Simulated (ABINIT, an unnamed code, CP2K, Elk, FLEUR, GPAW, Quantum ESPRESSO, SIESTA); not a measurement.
## One structure in several programs: HfS2 (P-3m1, 3 atoms in the cell)

Self-consistent single point.

```yaml
crystal:
  lattice:
    - [3.61709, 0.00000, 0.00000]
    - [-1.80855, 3.13250, 0.00000]
    - [0.00000, 0.00000, 6.01802]
  atoms:
    - { symbol: Hf, position: [0.00000, 0.00000, 0.00000] }
    - { symbol: S, position: [0.66667, 0.33333, 0.76395] }
    - { symbol: S, position: [0.33333, 0.66667, 0.23605] }
```

All programs got the same cell, k-point mesh and kind of occupations (some realise fixed ones as a very narrow smearing) (in the unnamed code's words: kpoints.mp_grid.grid = 7 7 4; scf.occupations.method = fixed); potentials, basis and cutoffs are each program's usual ones.

```tsv
code	model	pressure (GPa)	largest force (eV/Å)	gap on the mesh (eV)	k-points	cutoff
SIESTA	GGA PBE, numerical atomic orbitals TZP, PseudoDojo PBE standard norm-conserving potentials (rewritten from UPF to PSML)	2.68	0.503	1.096	102	grid 400 Ry
Quantum ESPRESSO	PBE, PSlibrary PAW (PBE) pseudopotentials	2.34	0.253	1.284	28	55 Ry
unnamed code	PBE, PAW files	3.75	0.451	1.208	28	420 eV
Elk	PBE, all-electron FP-LAPW, Elk's shipped species files, APW+lo basis with extra local orbitals	–	–	1.205	28	rgkmax 8
FLEUR	PBE, all-electron FLAPW (FLEUR), scalar-relativistic valence	–	–	1.210	28	Kmax 4.5 1/bohr
CP2K	PBE, GPW, DZVP-MOLOPT-SR-GTH basis, GTH-PBE potentials (GTH_POTENTIALS)	1.59	0.286	1.336	99	grid 500 Ry
GPAW	PBE, GPAW PAW datasets PBE (gpaw-data 1.0.1)	3.97	0.484	1.219	28	550 eV
ABINIT	PBE, norm-conserving pseudopotentials (PseudoDojo nc-sr-05 PBE standard)	3.65	0.430	1.236	28	29 Ha
```

A dash marks a value that a program does not give, or that is left out as unsure.

Gaps are read on the mesh.

The spread over the programs that give each value: pressure within 2.38 GPa; largest force within 0.250 eV/Å; gap on the mesh within 0.240 eV.

The starting cell comes from a database of computed structures (which also holds hypothetical and non-ambient phases and stackings), without a prior relaxation at this level. Its lattice was rescaled by a random factor within 2.5 % of one. On the unnamed code's run: Spin-orbit coupling is off. In the base run, with a pressure of about 4 GPa the cell is away from its equilibrium volume at this level.

### Question
Why do the programs differ, and what cannot be compared?

### Answer
Differences of this kind can come from the potentials, where these differ, and from what each basis and cutoff leave unconverged. The valence holds different numbers of electrons (SIESTA 24, Quantum ESPRESSO 24, the unnamed code 38, FLEUR 38, CP2K 24, GPAW 24, ABINIT 24). The zero of total energies and Fermi levels follows the potentials and each program's conventions, so they are not compared here. SIESTA and CP2K use small atom-centred bases, whose incompleteness enters pressures, forces and empty levels differently from a plane-wave cutoff. Elk and FLEUR treat all electrons, but the usual bases taken here (sphere radii, linearisation, local orbitals, empty states) were not tested for convergence, so the values are no reference for the others. The unnamed code's pressure is given at a fixed set of plane waves, as the other plane-wave codes print theirs; with its correction for the finite basis it is 3.78 GPa. The programs reduce the same mesh by symmetry to different extents, which changes the work and not the result.

Keys are those of the unnamed code.
